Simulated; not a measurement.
An unnamed-code run: Al2Cu with a change (isotropic strain +0.49 %); PBE, PAW, 420 eV (unnamed code; scalar-relativistic without spin-orbit coupling).

Input:

Unnamed-code input:
```yaml
crystal:
  lattice:
    - [-3.0446381328, 3.0446381328, 2.4491984609]
    - [3.0446381328, -3.0446381328, 2.4491984609]
    - [3.0446381328, 3.0446381328, -2.4491984609]
  atoms:
    - { symbol: Al, position: [0.6582754095, 0.1582754095, 0.816550819] }
    - { symbol: Al, position: [0.8417245905, 0.6582754095, 0.5] }
    - { symbol: Al, position: [0.1582754095, 0.3417245905, 0.5] }
    - { symbol: Al, position: [0.3417245905, 0.8417245905, 0.183449181] }
    - { symbol: Cu, position: [0.25, 0.25, 0] }
    - { symbol: Cu, position: [0.75, 0.75, 0] }
basis: { ecutwfc: 420, ecutrho_ratio: 4, xc_grid: 2, fft_grid_basis: typed }
kpoints: { mp_grid: { grid: [12, 12, 12] } }
hamiltonian:
  xc: pbe
  dispersion: none
  pseudopotentials: { kind: paw }
scf: { occupations: { method: fermi_dirac, width: 0.05 }, convergence: { dr2_threshold: 0.0000000006 } }
relax: { f_tol: 0.005, max_steps: 50 }
output: { forces: true, stress: true }
checkpoint: { write: state.ck, write_every: 1000 }
```

Output:

```
Relaxation: its limit of steps is 50 (relax.max_steps)
WARN dft: RAYON_NUM_THREADS=2 ignored (pool sized by the plan → 2); use --threads N
Pseudopotentials: kind: paw
Pseudopotential: Al, paw, valence charge 3
Pseudopotential: Cu, paw, valence charge 19
Functional definition: PBE
Crystal: 6 atoms, lattice volume = 90.815 Å³
Basis set: ecut = 420 eV, 1753 PW (Γ), exchange–correlation on 72×72×72 points (8 copies of the dense FFT grid, shifted against one another)
Bands: 31, of which v1, the nominal top of the filled ones, is band 25 counted from 1 (24 counted from 0)
Symmetry: 16 space group operations
Space group: I4/mcm (ITA 140), of the structure as read, at distance tolerance 4.5e-5 Å
k-points: 163 of 1728
Initial density: superposition of atomic densities (neutral atoms: chi_scale 0, normalization atom), corrected by the library's trained network
Initial wavefunctions: pseudopotential atomic-orbital guess
Eigensolver: davidson
Functional: x = pbe(κ = 0.804, μ = 0.2195149727645171), c = pbe(β = 0.06672455060314922)
SCF iter   1: F=—  HF=-15401.333654 eV  |F-HF|=—  |Δ(HF+E_count)|=         —  Δρ=5.09e-3  dr2=1.94e-2  ethr=1.77e-3  ⟨swp⟩=8.0  Hψ=25455  notcnv=0  defer=12
all-band conjugate gradients solve this SCF's bands
preconditioner: auto → Kerker (q_TF=auto, 2.470 Å⁻¹)
SCF iter   2: F=—  HF=-15401.332472 eV  |F-HF|=—  |Δ(HF+E_count)|=   1.18e-3  Δρ=1.18e-3  dr2=1.26e-3  ethr=3.87e-5  ⟨swp⟩=2.0  Hψ=8876  notcnv=0  defer=78
SCF iter   3: F=—  HF=-15401.332105 eV  |F-HF|=—  |Δ(HF+E_count)|=   3.67e-4  Δρ=8.41e-4  dr2=1.13e-3  ethr=2.52e-6  ⟨swp⟩=2.3  Hψ=8122  notcnv=0  defer=78
SCF iter   4: F=—  HF=-15401.331968 eV  |F-HF|=—  |Δ(HF+E_count)|=   1.37e-4  Δρ=1.99e-4  dr2=8.95e-5  ethr=2.27e-6  ⟨swp⟩=2.4  Hψ=7112  notcnv=0  defer=78
SCF iter   5: F=—  HF=-15401.331952 eV  |F-HF|=—  |Δ(HF+E_count)|=   1.55e-5  Δρ=1.11e-4  dr2=7.14e-6  ethr=1.79e-7  ⟨swp⟩=2.0  Hψ=6951  notcnv=0  defer=78
SCF iter   6: F=—  HF=-15401.331947 eV  |F-HF|=—  |Δ(HF+E_count)|=   5.07e-6  Δρ=9.07e-6  dr2=9.65e-8  ethr=1.43e-8  ⟨swp⟩=2.0  Hψ=6801  notcnv=0  defer=78
SCF iter   7: F=—  HF=-15401.331948 eV  |F-HF|=—  |Δ(HF+E_count)|=   1.06e-6  Δρ=5.34e-6  dr2=1.63e-8  ethr=1.93e-10  ⟨swp⟩=2.2  Hψ=7962  notcnv=0  defer=78
SCF iter   8: F=-15401.331948 eV  HF=-15401.331948 eV  |F-HF|=5.07e-10  |Δ(HF+E_count)|=   1.84e-9  Δρ=7.71e-7  dr2=3.93e-10  ethr=1.20e-12  ⟨swp⟩=3.0  Hψ=19311  notcnv=0
SCF 1 converged in 8 iterations: F = -15401.331948 eV  dr2 = 3.93e-10
relax step   1: F+E_penalty+E_count = -15401.33194835 eV  Δ(F+E_penalty+E_count) = +0.000e0 eV  max|allowed force component| = 4.971e-3 eV/Å  Δτ_max = 0.0000 Å  (8 SCF iters, accepted)
the relaxation is at rest under the 16 symmetry operations that the run kept from its start: a minimum is not shown …
SCF converged after 8 iterations
Free energy (F): -15401.331948 eV
Harris-Foulkes:  -15401.331948 eV  (|F-HF|=5.07e-10)
Internal energy: -15401.315167 eV  (E = F + TS)
E sigma→0 (E₀):  -15401.323558 eV
Entropy (-TS):   -0.016782 eV (-2.797 meV/atom)
Fermi energy:    10.133060 eV
--- Per-component energies (eV) ---
  E_band       = -938.512396
  E_kinetic    = 689.612571
  E_local      = -12475.768290  (includes V_loc(G=0)·N_el)
  E_nonlocal   = 809.538753
  E_hartree    = 5644.322291
  E_xc         = -339.376051
  E_vxc        = -348.834003  (∫ρ·V_xc dr)
  E_paw        = -5185.811255  (= ΣΔE_a)
  E_vpaw       = -901.704938  (= ΣTr[D̂ρ^β])
  E_aug_tail   = 0.000587  (compensation charges beyond the density's cutoff)
  E_ewald      = -4543.833773
  E_smearing   = -0.016782  (= −TS)
  E_closure    = -0.000000  (closes the sum)
  Σ components = -15401.331948   (vs F -15401.331948, Δ=0.00e0)
  [band-id]    e_kinetic+e_local+e_nonlocal+2·e_hartree+e_vxc+e_vpaw+e_augmentation_tail = -938.510738   (vs E_band -938.512396, Δ=1.66e-3)
--- Forces (eV/Å), atoms counted from 1 ---
  atom   1  Al     0.00497129     0.00497129     0.00000000
  atom   2  Al     0.00497129    -0.00497129     0.00000000
  atom   3  Al    -0.00497129     0.00497129    -0.00000000
  atom   4  Al    -0.00497129    -0.00497129    -0.00000000
  atom   5  Cu    -0.00000000     0.00000000     0.00000000
  atom   6  Cu     0.00000000    -0.00000000    -0.00000000
  max |Σ_I F_I| component: 4.34e-18 eV/Å
--- Stress (GPa, compression-positive) ---
       -1.429411       0.000000       0.000000
        0.000000      -1.429411      -0.000000
        0.000000       0.000000      -1.393082
  P = ⅓ Tr σ = -1.4173 GPa (-14.173 kbar)
  The stress holds the Pulay correction. Without it, at fixed plane waves, as pw.x and ABINIT print it: P = -1.4804 GPa
  The stress includes an estimate of the error left by incomplete SCF convergence (largest component -0.0003 GPa).
--- Band table ---
  band table: none
--- Relaxed structure (1 steps of the walk, 1 accepted, 0 SCFs on fresh bases) ---
  F+E_penalty+E_count = -15401.33194835 eV   max|allowed force component| = 4.971e-3 eV/Å
  atoms:
    - { symbol: Al, position: [0.6582754095, 0.15827540949999996, 0.8165508189999999] }
    - { symbol: Al, position: [0.8417245905000001, 0.6582754095000001, 0.49999999999999994] }
    - { symbol: Al, position: [0.1582754095, 0.3417245905, 0.5] }
    - { symbol: Al, position: [0.3417245905000001, 0.8417245905000001, 0.18344918099999996] }
    - { symbol: Cu, position: [0.25000000000000006, 0.25000000000000006, 0.0] }
    - { symbol: Cu, position: [0.7500000000000001, 0.7500000000000001, 0.0] }
```

No symmetry-breaking start was tried, so stability is untested. No spin polarisation for Al2Cu.
